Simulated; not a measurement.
A structure of (SrTiO3)4/(BaTiO3)2 cubic perovskite (001) superlattice on SrTiO3 (BaTiO3 held in this type, which need not be the stable form; untilted and non-polar, as the cell's symmetry holds it, where a distortion can lie lower) off equilibrium:

```
CELL_PARAMETERS angstrom
      3.93647     0.00000     0.00000
      0.00000     3.93647     0.00000
      0.00000     0.00000    23.95854
ATOMIC_POSITIONS crystal
  Sr 0.00000 0.00000 0.00000
  O  0.50000 0.50000 0.00000
  Ti 0.50000 0.50000 0.08215
  O  0.50000 0.00000 0.08215
  O  0.00000 0.50000 0.08215
  Sr 0.00000 0.00000 0.16430
  O  0.50000 0.50000 0.16430
  Ti 0.50000 0.50000 0.24646
  O  0.50000 0.00000 0.24646
  O  0.00000 0.50000 0.24646
  Sr 0.00000 0.00000 0.32861
  O  0.50000 0.50000 0.32861
  Ti 0.50000 0.50000 0.41076
  O  0.50000 0.00000 0.41076
  O  0.00000 0.50000 0.41076
  Sr 0.00000 0.00000 0.49291
  O  0.50000 0.50000 0.49291
  Ti 0.50000 0.50000 0.57506
  O  0.50000 0.00000 0.57506
  O  0.00000 0.50000 0.57506
  Ba 0.00000 0.00000 0.66076
  O  0.50000 0.50000 0.66076
  Ti 0.50000 0.50000 0.74646
  O  0.50000 0.00000 0.74646
  O  0.00000 0.50000 0.74646
  Ba 0.00000 0.00000 0.83215
  O  0.50000 0.50000 0.83215
  Ti 0.50000 0.50000 0.91785
  O  0.50000 0.00000 0.91785
  O  0.00000 0.50000 0.91785
```

Computed with PBE (plane waves to 420 eV, PAW). Spin–orbit coupling is left out; the runs are not spin-polarised. Its k-point mesh 6×6×1, Fermi–Dirac width 0.01 eV.

What forces act on the atoms (eV/Å, in the order given), and what is the pressure?


```
atom     Fx     Fy      Fz
----  -----  -----  ------
Sr1   0.000  0.000  -0.056
O2    0.000  0.000  -0.107
Ti3   0.000  0.000   0.009
O4    0.000  0.000   0.004
O5    0.000  0.000   0.004
Sr6   0.000  0.000  -0.003
O7    0.000  0.000  -0.006
Ti8   0.000  0.000   0.000
O9    0.000  0.000   0.000
O10   0.000  0.000   0.000
Sr11  0.000  0.000   0.003
O12   0.000  0.000   0.006
Ti13  0.000  0.000  -0.009
O14   0.000  0.000  -0.004
O15   0.000  0.000  -0.004
Sr16  0.000  0.000   0.056
O17   0.000  0.000   0.107
Ti18  0.000  0.000   0.288
O19   0.000  0.000  -0.216
O20   0.000  0.000  -0.216
Ba21  0.000  0.000   0.048
O22   0.000  0.000   0.086
Ti23  0.000  0.000   0.000
O24   0.000  0.000   0.000
O25   0.000  0.000   0.000
Ba26  0.000  0.000  -0.048
O27   0.000  0.000  -0.086
Ti28  0.000  0.000  -0.288
O29   0.000  0.000   0.216
O30   0.000  0.000   0.216
```

Pressure: 1.31 GPa.
